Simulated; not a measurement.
# A computed series for SnO: response to strain

The reference is SnO (space group P4/nmm, No. 129; a = 3.7675 Å, c = 4.5572 Å; layered, stacked along the Cartesian z axis; relaxed with 0.1 eV smearing). Axes: x, y, z lie along a, b, c of the conventional cell.

Strains are applied to the cell and any free atomic positions relax; under biaxial strain the out-of-plane vector relaxes too; under stress the whole cell relaxes.

Computed with plane-wave PAW DFT at the PBEsol-D3(BJ) level (unnamed code 420 eV), spin-orbit coupling left out, earlier PAW set.

| change | volume per atom | space group |
|---|---|---|
| base | 16.17 Å³ | P4/nmm (No. 129) |
| biaxial strain −1.36 %, plane normal [001], relaxed out of plane | 15.86 Å³ | P4/nmm (No. 129) |
| isotropic strain +1.19 % | 16.76 Å³ | P4/nmm (No. 129) |
| uniaxial stress, 1 GPa compression along x | (withheld) | Pmmn (No. 59) |

**Question.** Some entries are withheld; estimate them.

**Answer.** 
- uniaxial stress, 1 GPa compression along x, volume per atom: 16.12 Å³

Beyond what the load breaks, stability against distortions was not tested. All final runs are without spin polarisation.
